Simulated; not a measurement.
Take ScCuO$_{2}$ (space group P6_3/mmc, No. 194; a = 3.203 Å, c = 11.284 Å) as the base. Axes: x lies along a and z along c of the hexagonal cell.

Structures relaxed with Kohn–Sham DFT with the PBEsol functional, run with PAW and 420 eV plane waves, no spin-orbit coupling.

Base:

Simulated powder pattern, Cu Kα1, λ = 1.54056 Å (kinematic, ideal powder, no thermal factors, no anomalous dispersion; the 8 strongest lines at most, above 2 %, up to 2θ = 90°):

```json
[
 {"2θ (°)": "31.69", "I/Imax (%)": "29", "hkl": "(004)"},
 {"2θ (°)": "33.23", "I/Imax (%)": "100", "hkl": "(101)"},
 {"2θ (°)": "36.05", "I/Imax (%)": "73", "hkl": "(102)"},
 {"2θ (°)": "52.21", "I/Imax (%)": "21", "hkl": "(105)"},
 {"2θ (°)": "57.50", "I/Imax (%)": "33", "hkl": "(110)"},
 {"2θ (°)": "59.32", "I/Imax (%)": "25", "hkl": "(106)"},
 {"2θ (°)": "67.10", "I/Imax (%)": "12", "hkl": "(107)"},
 {"2θ (°)": "67.16", "I/Imax (%)": "18", "hkl": "(114)"}
]
```

After one change:

Simulated powder pattern, Cu Kα1, λ = 1.54056 Å (kinematic, ideal powder, no thermal factors, no anomalous dispersion; the 8 strongest lines at most, above 2 %, up to 2θ = 90°):

```json
[
 {"2θ (°)": "31.56", "I/Imax (%)": "29"},
 {"2θ (°)": "33.47", "I/Imax (%)": "100"},
 {"2θ (°)": "36.25", "I/Imax (%)": "73"},
 {"2θ (°)": "52.24", "I/Imax (%)": "21"},
 {"2θ (°)": "57.98", "I/Imax (%)": "33"},
 {"2θ (°)": "59.29", "I/Imax (%)": "26"},
 {"2θ (°)": "67.01", "I/Imax (%)": "12"},
 {"2θ (°)": "67.52", "I/Imax (%)": "18"}
]
```

Problem. Which of these changes matches the shifts?
A) biaxial strain −2.25 %, plane normal [001], relaxed out of plane
B) biaxial strain −3.00 %, plane normal [001], relaxed out of plane
C) biaxial strain −1.50 %, plane normal [001], relaxed out of plane
D) biaxial strain −0.75 %, plane normal [001], relaxed out of plane

Solution. D, biaxial strain −0.75 %, plane normal [001], relaxed out of plane. Its volume per atom is 12.40 Å³ against 12.53 Å³, and its space group is P6_3/mmc (No. 194).

No phonon test of stability was made. No Hubbard U is applied. All final runs are without spin polarisation.
